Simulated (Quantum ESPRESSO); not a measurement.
## Quantum ESPRESSO run on CaC2 (C2/c, 6 atoms in the cell): self-consistent single point

Method of the run: PBEsol, GBRV 1.5 ultrasoft (PBESOL) pseudopotentials (plane waves; Quantum ESPRESSO 7.5).

Input as run:

```fortran
&CONTROL
    calculation = 'scf'
    prefix = 'scf'
    outdir = './work'
    pseudo_dir = './'
    tprnfor = .true.
    tstress = .true.
/
&SYSTEM
    ibrav = 0
    nat = 6
    ntyp = 2
    ecutwfc = 40
    ecutrho = 200
    occupations = 'fixed'
    nbnd = 26
/
&ELECTRONS
    conv_thr = 1e-10
/
ATOMIC_SPECIES
Ca    40.0780  ca_pbesol_v1.uspp.F.UPF
C     12.0110  c_pbesol_v1.2.uspp.F.UPF
ATOMIC_POSITIONS {crystal}
Ca    0.1745200000    0.8254800000    0.7500000000
Ca    0.8254800000    0.1745200000    0.2500000000
C     0.4207100000    0.1396700000    0.5601200000
C     0.5792900000    0.8603300000    0.4398800000
C     0.8603300000    0.5792900000    0.9398800000
C     0.1396700000    0.4207100000    0.0601200000
K_POINTS {automatic}
5 5 3  0 0 0
CELL_PARAMETERS {bohr}
   6.3204894903    -3.9889076032     0.0000000000
   6.3204894903     3.9889076032     0.0000000000
  -4.2125736976     0.0000000000    13.5105648027
```

Log, with long lists cut:

```
     Message from routine setup:
     using ibrav=0 with symmetry is DISCOURAGED, use correct ibrav instead
     G-vector sticks info
     --------------------
     sticks:   dense  smooth     PW     G-vecs:    dense   smooth      PW
     Sum         797     641    199                32517    23191    3889

     bravais-lattice index     =            0
     lattice parameter (alat)  =       7.4740  a.u.
     unit-cell volume          =     681.2526 (a.u.)^3
     number of atoms/cell      =            6
     number of atomic types    =            2
     number of electrons       =        36.00
     number of Kohn-Sham states=           26
     kinetic-energy cutoff     =      40.0000  Ry
     charge density cutoff     =     200.0000  Ry
     scf convergence threshold =      1.0E-10
     mixing beta               =       0.7000
     number of iterations used =            8  plain     mixing
     Exchange-correlation= SLA  PW   PSX  PSC
                           (   1   4  10   8   0   0   0)

     crystal axes: (cart. coord. in units of alat)
               a(1) = (   0.845669  -0.533708   0.000000 )
               a(2) = (   0.845669   0.533708   0.000000 )
               a(3) = (  -0.563634   0.000000   1.807687 )

     reciprocal axes: (cart. coord. in units 2 pi/alat)
               b(1) = (  0.591248 -0.936842  0.184350 )
               b(2) = (  0.591248  0.936842  0.184350 )
               b(3) = ( -0.000000  0.000000  0.553193 )

     ./ca_pbesol_v1.uspp.F.UPF
     Pseudo is Ultrasoft + core correction, Zval = 10.0
     Using radial grid of  845 points,  6 beta functions with:
     Q(r) pseudized with  8 coefficients,  rinner =    1.500   1.500   1.500
                                                       1.500   1.500

     ./c_pbesol_v1.2.uspp.F.UPF
     Pseudo is Ultrasoft + core correction, Zval =  4.0
     Using radial grid of  721 points,  4 beta functions with:
     Q(r) pseudized with  8 coefficients,  rinner =    1.100   1.100   1.100

     atomic species   valence    mass     pseudopotential
     Ca               10.00    40.07800     Ca( 1.00)
     C                 4.00    12.01100     C ( 1.00)

      4 Sym. Ops., with inversion, found ( 2 have fractional translation)

   Cartesian axes

     site n.     atom                  positions (alat units)
         1        Ca     tau(   1) = (   0.4229434   0.3474225   1.3557650  )
         2        Ca     tau(   2) = (   0.7047604  -0.3474225   0.4519217  )
         3        C      tau(   3) = (   0.1581933  -0.1499933   1.0125214  )
         4        C      tau(   4) = (   0.9695106   0.1499933   0.7951652  )
         5        C      tau(   5) = (   0.6876936  -0.1499933   1.6990085  )
         6        C      tau(   6) = (   0.4400103   0.1499933   0.1086781  )

     number of k points=    24
                       cart. coord. in units 2pi/alat
        k(    1) = (   0.0000000   0.0000000   0.0000000), wk =   0.0266667
        k(    2) = (   0.0000000   0.0000000   0.1843977), wk =   0.0533333
        k(    3) = (   0.1182496   0.1873684   0.0368700), wk =   0.1066667
   [... 21 lines left out ...]

     Dense  grid:    32517 G-vectors     FFT dimensions: (  36,  36,  64)

     Smooth grid:    23191 G-vectors     FFT dimensions: (  32,  32,  60)

     Initial potential from superposition of free atoms

     starting charge      35.9895, renormalised to      36.0000

     Self-consistent Calculation

     iteration #  1     ecut=    40.00 Ry     beta= 0.70
     Davidson diagonalization with overlap
     ethr =  1.00E-02,  avg # of iterations =  2.0

     total energy              =    -195.22875614 Ry
     estimated scf accuracy    <       0.95851773 Ry

     iteration #  2     ecut=    40.00 Ry     beta= 0.70
     Davidson diagonalization with overlap
     ethr =  2.66E-03,  avg # of iterations =  2.8

     total energy              =    -195.47684549 Ry
     estimated scf accuracy    <       0.32706785 Ry

     iteration #  3     ecut=    40.00 Ry     beta= 0.70
     Davidson diagonalization with overlap
     ethr =  9.09E-04,  avg # of iterations =  2.0

     total energy              =    -195.54440645 Ry
     estimated scf accuracy    <       0.00262181 Ry

   [... 5 blocks of this kind left out ...]

     iteration #  9     ecut=    40.00 Ry     beta= 0.70
     Davidson diagonalization with overlap
     ethr =  1.21E-11,  avg # of iterations =  2.6

     total energy              =    -195.54564854 Ry
     estimated scf accuracy    <          5.0E-10 Ry

     iteration # 10     ecut=    40.00 Ry     beta= 0.70
     Davidson diagonalization with overlap
     ethr =  1.39E-12,  avg # of iterations =  3.4

     End of self-consistent calculation

          k = 0.0000 0.0000 0.0000 (  2921 PWs)   bands (ev):

   -34.5040 -34.4979 -15.7008 -15.5928 -15.5398 -15.5357 -15.5314 -15.5280
    -8.1919  -7.8499  -0.0464   1.6457   2.0398   2.9152   3.1494   3.1497
     3.4811   3.6420   7.1012   7.9020   8.3174   8.8277   9.6007  10.0958
    10.3042  10.4065

          k = 0.0000 0.0000 0.1844 (  2908 PWs)   bands (ev):

   -34.5025 -34.4994 -15.6736 -15.6193 -15.5393 -15.5355 -15.5311 -15.5308
    -8.1086  -7.9378   0.2566   1.0168   2.2710   2.6924   3.1014   3.4292
     3.5210   3.7050   7.3786   8.1217   8.2428   8.4703   9.6509   9.9948
    10.0896  10.3495

   [... 22 blocks of this kind left out ...]

     highest occupied, lowest unoccupied level (ev):     4.0048    6.2114

!    total energy              =    -195.54564854 Ry
     estimated scf accuracy    <          2.8E-12 Ry

     The total energy is the sum of the following terms:
     one-electron contribution =     -65.62902633 Ry
     hartree contribution      =      43.42937669 Ry
     xc contribution           =     -37.39762605 Ry
     ewald contribution        =    -135.94837286 Ry

     convergence has been achieved in  10 iterations

     Forces acting on atoms (cartesian axes, Ry/au):

     atom    1 type  1   force =     0.00000000   -0.00468393    0.00000000
     atom    2 type  1   force =     0.00000000    0.00468393    0.00000000
     atom    3 type  2   force =    -0.00261563   -0.01166220   -0.00964085
     atom    4 type  2   force =     0.00261563    0.01166220    0.00964085
     atom    5 type  2   force =     0.00261563   -0.01166220    0.00964085
     atom    6 type  2   force =    -0.00261563    0.01166220   -0.00964085

     Total force =     0.031417     Total SCF correction =     0.000003

          total   stress  (Ry/bohr**3)                   (kbar)     P=      -46.59
  -0.00026337   0.00000000  -0.00002522          -38.74        0.00       -3.71
   0.00000000  -0.00036300   0.00000000            0.00      -53.40        0.00
  -0.00002522   0.00000000  -0.00032374           -3.71        0.00      -47.62

   JOB DONE.
```

The run converged in 10 iterations.

The starting cell comes from a database of computed structures (which also holds hypothetical and non-ambient phases and stackings), without a prior relaxation at this level. Its lattice was rescaled by a random factor within 2.5 % of one. With a pressure of about -5 GPa the cell is away from its equilibrium volume at this level. Another mesh or the band path of this cell gives a smaller gap, so this value is not converged in the mesh.

Cost on one core of a shared machine: roughly 40 s.
